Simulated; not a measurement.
Consider a 64-atom cell of (Al,Ga)As started in the zinc blende structure, site fractions Al 0.875, Ga 0.125, short-range order +0.05 among the nearest mixed sites of the first mixed sublattice (0 is random, a negative value favours unlike neighbours), space group P1 at the end. Its start:

```xyz
64
Lattice="11.4655 0.0000 0.0000 0.0000 11.4656 0.0000 0.0000 0.0000 11.4656" Properties=species:S:1:pos:R:3 pbc="T T T"
Al     5.7332    -0.0013    -0.0013
Ga     8.5996     2.8671    -0.0007
Ga     8.6028     0.0029     2.8649
Al    -0.0008     0.0005     0.0005
Al     2.8667     2.8660     0.0002
Al     5.7339     5.7322     0.0004
Al     8.5986     8.5997     0.0004
Al     2.8669    -0.0002     2.8669
Al     5.7336     2.8675     2.8678
Al     8.5982     5.7326     2.8664
Ga     5.7310     0.0029     5.7353
Al     8.5986     2.8660     5.7322
Al     8.5982     0.0000     8.5993
Al    -0.0010     5.7324    -0.0001
Al     2.8666     8.5995     0.0001
Al    -0.0009     2.8656     2.8661
Al     2.8665     5.7328     2.8666
Al     5.7310     8.5972     2.8641
Al    -0.0005    -0.0003     5.7321
Al     2.8667     2.8659     5.7328
Al     5.7337     5.7330     5.7324
Ga     8.6018     8.5973     5.7355
Al     2.8667     0.0003     8.5989
Al     5.7335     2.8657     8.5995
Al     8.5995     5.7325     8.5994
Al    -0.0006     8.5999     2.8669
Al    -0.0007     5.7328     5.7329
Al     2.8667     8.5998     5.7322
Al    -0.0009     2.8664     8.5993
Al     2.8666     5.7328     8.5990
Al     5.7338     8.5998     8.5989
Al    -0.0007     8.5993     8.5990
As     7.1531     1.4316     1.4347
As    10.0387     4.3056     1.4395
As    10.0370     1.4386     4.3055
As     1.4332     1.4337     1.4332
As     4.2997     4.2986     1.4327
As     7.1666     7.1667     1.4338
As    10.0369    10.0266     1.4278
As     4.2950     1.4378     4.2932
As     7.1662     4.2991     4.2997
As    10.0378     7.1609     4.2935
As     7.1723     1.4386     7.1710
As    10.0321     4.2992     7.1659
As    10.0384     1.4271    10.0264
As     1.4326     7.1654     1.4332
As     4.3009    10.0335     1.4342
As     1.4329     4.2998     4.2991
As     4.3003     7.1670     4.3003
As     7.1583    10.0257     4.2926
As     1.4330     1.4328     7.1660
As     4.3000     4.2999     7.1663
As     7.1594     7.1610     7.1709
As    10.0378    10.0385     7.1711
As     4.3003     1.4335    10.0330
As     7.1594     4.3053    10.0264
As    10.0325     7.1662    10.0327
As     1.4332    10.0324     4.3000
As     1.4334     7.1664     7.1661
As     4.2944    10.0262     7.1706
As     1.4332     4.2996    10.0328
As     4.2993     7.1654    10.0316
As     7.1661    10.0329    10.0329
As     1.4329    10.0322    10.0318
```

The mixing enthalpy is taken against the end members in the zinc blende type, relaxed in the same cell and mesh.

Method: PBE (plane waves to 420 eV, PAW). Scalar-relativistic, without spin–orbit coupling; PBE gaps are too small against experiment. Its k-point mesh 2×2×2 shifted by 0.5, 0.5, 0.5, Fermi–Dirac width 0.01 eV.

```tsv
end member	weight	volume per atom (Å³)	PBE gap (eV)
AlAs	0.875	23.52	1.51
GaAs	0.125	23.76	0.14
```

**Question.** Predict the alloy's volume, bond lengths, mixing enthalpy and gap.

**Answer.** 
- volume per atom: 23.52 Å³
- Al–As bonds (within 1.22 times the sum of covalent radii): 2.480 Å on average, from 2.479 to 2.482 (112)
- As–Ga bonds (within 1.22 times the sum of covalent radii): 2.489 Å on average, from 2.487 to 2.491 (16)
- mixing enthalpy per site of the mixed sublattice: 2 meV
- departure of the mean lattice parameter from Vegard's line: under 0.15 %, inside the noise of the relaxations
- PBE gap over the mesh and listed points off it: 1.42 eV
